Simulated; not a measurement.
Unnamed-code run on RuAl (P4mm, 2 atoms in the cell): self-consistent single point.

Method of the run: PBE, harder PAW files (source: dft) (plane waves; the unnamed code).

```xyz
2
Lattice="2.9750 0.0000 0.0000 0.0000 2.9750 0.0000 0.0000 0.0000 2.9750" Properties=species:S:1:pos:R:3 pbc="T T T"
Al     1.4875     1.4875     1.5375
Ru     0.0000     0.0000     0.0000
```

Reference input (self-consistent single point, DFT, PBE, plane waves, default PAW files): basis.ecutwfc = 30.9 Ry; kpoints.mp_grid.grid = 11 11 11; hamiltonian.xc = pbe; hamiltonian.pseudopotentials = {kind: paw} (the program's default PAW files); scf.occupations.method = fermi_dirac; scf.occupations.width = 0.0073 Ry. This run's input differs from it in these lines:

Unnamed-code input:
```diff
@@ -10,3 +10,3 @@
 basis:
-  ecutwfc: 30.9 Ry
+  ecutwfc: 36.4 Ry
 kpoints:
@@ -15,3 +15,3 @@
   xc: pbe
-  pseudopotentials: { kind: paw }
+  pseudopotentials: { kind: paw, source: dft }
 scf:
```

Log, with long lists cut:

```
SCF iter   1: F=—  HF=-8312.877670 eV  |F-HF|=—  |Δ(HF+E_count)|=         —  Δρ=1.47e-1  dr2=7.18e0  ethr=3.10e-3  ⟨swp⟩=6.0  Hψ=11655  notcnv=0
all-band conjugate gradients solve this SCF's bands
preconditioner: auto → none
SCF iter   2: F=—  HF=-8311.917002 eV  |F-HF|=—  |Δ(HF+E_count)|=   9.61e-1  Δρ=9.46e-2  dr2=2.97e0  ethr=3.10e-3  ⟨swp⟩=2.4  Hψ=4314  notcnv=0
SCF iter   3: F=—  HF=-8311.262177 eV  |F-HF|=—  |Δ(HF+E_count)|=   6.55e-1  Δρ=7.12e-3  dr2=5.00e-3  ethr=3.10e-3  ⟨swp⟩=3.0  Hψ=4281  notcnv=0
SCF iter   4: F=—  HF=-8311.264107 eV  |F-HF|=—  |Δ(HF+E_count)|=   1.93e-3  Δρ=1.29e-3  dr2=2.04e-4  ethr=1.85e-5  ⟨swp⟩=3.0  Hψ=5441  notcnv=0
SCF iter   5: F=—  HF=-8311.264056 eV  |F-HF|=—  |Δ(HF+E_count)|=   5.15e-5  Δρ=2.37e-4  dr2=7.30e-6  ethr=7.54e-7  ⟨swp⟩=2.0  Hψ=3849  notcnv=0
SCF iter   6: F=—  HF=-8311.264051 eV  |F-HF|=—  |Δ(HF+E_count)|=   4.48e-6  Δρ=7.96e-5  dr2=1.87e-6  ethr=2.70e-8  ⟨swp⟩=2.0  Hψ=3331  notcnv=0
SCF iter   7: F=-8311.264051 eV  HF=-8311.264051 eV  |F-HF|=1.61e-8  |Δ(HF+E_count)|=   7.09e-7  Δρ=1.39e-5  dr2=2.66e-8  ethr=3.70e-10  ⟨swp⟩=4.3  Hψ=10958  notcnv=0
SCF 1 converged in 7 iterations: F = -8311.264051 eV  dr2 = 2.66e-8
Free energy (F): -8311.264051 eV
Internal energy: -8311.210995 eV  (E = F + TS)
E sigma→0 (E₀):  -8311.237523 eV
Entropy (-TS):   -0.053055 eV (-26.528 meV/atom)
Fermi energy:    17.729402 eV
--- Forces (eV/Å), atoms counted from 1 ---
  atom   1  Al     0.00000000     0.00000000    -0.43176757
  atom   2  Ru     0.00000000     0.00000000     0.43164837
--- Stress (GPa, compression-positive) ---
        7.095105       0.000000       0.000000
        0.000000       7.095105       0.000000
        0.000000       0.000000       6.868564
  P = ⅓ Tr σ = 7.0196 GPa (70.196 kbar)
  The stress holds the Pulay correction. Without it, at fixed plane waves, as pw.x and ABINIT print it: P = -27.7746 GPa
```

The run converged in 7 iterations. Against the reference run the pressure goes from 6.73 to 7.02 GPa and the largest force goes from 0.416 to 0.432 eV/Å.

The starting cell has typed, rounded lattice constants, without a prior relaxation at this level. Its lattice was rescaled by up to half a per cent. One atom was moved a little off its site on purpose. Spin polarisation is off. The unnamed code's pressure includes its estimate of the finite-basis (Pulay) stress. Without the estimate this run gives -27.77 GPa. The cutoff lies below the one recommended for these files.
